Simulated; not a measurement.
Structure of liquid or glassy (it is in mid-quench) hafnium silicate (Hf6Si14O40) (periodic cell): The frame is taken from the quench, at a set temperature of 1485 K (mean kinetic temperature of the ramp that ends there 1701 K), run with the CHGNet potential and a short-range wall. O atoms were pushed apart under 1.9 Å during the dynamics, to hinder bonds among them. The volume is set by the preparation, not predicted. It is a model cell: composition and starting density were chosen by hand, and all elements were melted together. The stretch lasted under a few ps.

```
CELL_PARAMETERS angstrom
      9.38263     0.00000     0.00000
      0.00000     9.38263     0.00000
      0.00000     0.00000     9.38263
ATOMIC_POSITIONS crystal
  Hf 0.37493 0.80315 0.62697
  Hf 0.62326 0.26346 0.15048
  Hf 0.70737 0.56146 0.75251
  Hf 0.47741 0.61176 0.11578
  Hf 0.03204 0.68545 0.80635
  Hf 0.33327 0.92092 0.24368
  Si 0.27232 0.30869 0.57299
  Si 0.93246 0.33424 0.92659
  Si 0.78507 0.97932 0.50573
  Si 0.14837 0.59291 0.45293
  Si 0.97757 0.92957 0.07572
  Si 0.45970 0.01110 0.91739
  Si 0.44775 0.34815 0.85992
  Si 0.67737 0.84785 0.08955
  Si 0.86748 0.22916 0.35764
  Si 0.11690 0.21699 0.12030
  Si 0.49737 0.09018 0.45946
  Si 0.82590 0.67882 0.53831
  Si 0.12637 0.66280 0.16907
  Si 0.96529 0.17424 0.63051
  O  0.73072 0.32197 0.29699
  O  0.10146 0.61908 0.00914
  O  0.95297 0.22335 0.77972
  O  0.25597 0.13820 0.17939
  O  0.88289 0.27473 0.51927
  O  0.20545 0.44233 0.50385
  O  0.37134 0.95623 0.45157
  O  0.15548 0.17982 0.59304
  O  0.05559 0.57260 0.29238
  O  0.72948 0.53803 0.53110
  O  0.49964 0.11271 0.26949
  O  0.80303 0.07622 0.37332
  O  0.80159 0.82022 0.43764
  O  0.95279 0.82925 0.93715
  O  0.61764 0.99075 0.98455
  O  0.01148 0.64591 0.54976
  O  0.53365 0.79558 0.20186
  O  0.46749 0.18416 0.92199
  O  0.20090 0.76938 0.73579
  O  0.07882 0.34315 0.01648
  O  0.02622 0.08931 0.03870
  O  0.90102 0.50144 0.81832
  O  0.29558 0.68709 0.20360
  O  0.61361 0.39212 0.79076
  O  0.83270 0.74995 0.71401
  O  0.54191 0.44318 0.18545
  O  0.80841 0.92042 0.14961
  O  0.26489 0.71520 0.45635
  O  0.33319 0.36752 0.73316
  O  0.91356 0.00409 0.62131
  O  0.80031 0.27279 0.02871
  O  0.43769 0.98113 0.74282
  O  0.09993 0.85077 0.18622
  O  0.61840 0.01939 0.56129
  O  0.68546 0.69825 0.01079
  O  0.00823 0.23495 0.27672
  O  0.53002 0.69706 0.64720
  O  0.40294 0.46750 0.97313
  O  0.42561 0.24421 0.50439
  O  0.35513 0.92725 0.03402
```

These are PBE, scalar-relativistic without spin-orbit coupling (plane waves to 420 eV, PAW) values and carry that method's errors. Sampling: the zone centre alone; Fermi-Dirac width 0.1 eV; no spin polarisation.

**Question.** What static pressure (without the ions' kinetic part) does the frame have on this sampling and cutoff?

**Answer.** 4.70 GPa

**Question.** Predict the force on each atom.

**Answer.** 
| atom | Fx | Fy | Fz |
|---|---|---|---|
| Hf1 | -2.64 | 3.82 | -0.38 |
| Hf2 | -2.09 | -2.99 | -2.61 |
| Hf3 | -2.62 | 2.85 | -0.85 |
| Hf4 | -0.47 | 0.06 | -2.72 |
| Hf5 | -0.47 | 1.33 | 1.71 |
| Hf6 | -0.76 | 0.61 | -2.30 |
| Si7 | 2.41 | -3.48 | 3.12 |
| Si8 | -2.55 | -1.01 | -2.64 |
| Si9 | -1.00 | -1.84 | 1.71 |
| Si10 | -1.99 | 1.11 | -1.05 |
| Si11 | -1.12 | -1.28 | -0.53 |
| Si12 | -1.13 | -1.38 | -2.13 |
| Si13 | 0.74 | 0.13 | -1.98 |
| Si14 | -4.93 | 0.64 | -2.04 |
| Si15 | -2.11 | 2.56 | -0.61 |
| Si16 | -1.20 | -4.07 | 4.32 |
| Si17 | -2.59 | 0.60 | -2.25 |
| Si18 | 2.97 | 2.03 | 0.05 |
| Si19 | 0.47 | 2.21 | -2.24 |
| Si20 | 4.34 | -2.14 | -3.91 |
| O21 | 3.51 | 0.12 | 3.41 |
| O22 | -0.01 | -0.43 | -0.61 |
| O23 | -0.88 | 3.49 | 7.66 |
| O24 | -0.62 | 0.80 | 0.13 |
| O25 | 0.60 | 1.07 | 1.96 |
| O26 | -0.60 | 1.11 | -1.35 |
| O27 | 1.57 | 1.62 | 0.78 |
| O28 | -2.02 | 0.36 | -0.01 |
| O29 | 0.72 | -0.45 | 2.06 |
| O30 | 1.03 | 0.69 | 1.16 |
| O31 | 1.60 | -1.11 | 2.30 |
| O32 | -0.23 | -0.98 | -2.29 |
| O33 | -0.37 | -1.44 | 0.49 |
| O34 | 0.43 | 1.56 | 0.55 |
| O35 | 1.34 | -2.20 | 1.36 |
| O36 | -1.56 | -0.47 | 0.38 |
| O37 | 2.14 | 3.19 | 0.98 |
| O38 | -0.63 | 3.13 | 0.89 |
| O39 | 0.47 | -0.55 | 0.67 |
| O40 | 0.64 | 1.84 | -1.04 |
| O41 | -0.35 | -0.90 | -0.07 |
| O42 | 1.16 | -3.52 | 2.48 |
| O43 | 0.57 | -0.63 | -0.60 |
| O44 | -2.84 | -2.35 | 1.66 |
| O45 | -0.71 | -1.72 | -2.17 |
| O46 | 0.13 | -0.29 | 2.13 |
| O47 | 5.28 | 1.40 | 1.54 |
| O48 | -0.12 | -0.40 | -0.19 |
| O49 | -1.06 | -0.73 | -1.27 |
| O50 | -0.17 | 1.44 | -0.54 |
| O51 | 1.25 | 1.60 | -2.05 |
| O52 | -0.67 | -0.55 | 2.81 |
| O53 | -0.93 | -0.17 | 0.06 |
| O54 | 1.79 | 0.19 | -1.06 |
| O55 | -1.38 | -2.41 | -1.22 |
| O56 | 3.74 | 0.59 | -3.16 |
| O57 | 3.94 | -3.45 | 2.08 |
| O58 | -0.14 | 0.56 | -0.83 |
| O59 | -0.62 | -0.32 | 0.24 |
| O60 | 0.78 | 0.55 | -2.04 |
(forces in eV/Å)
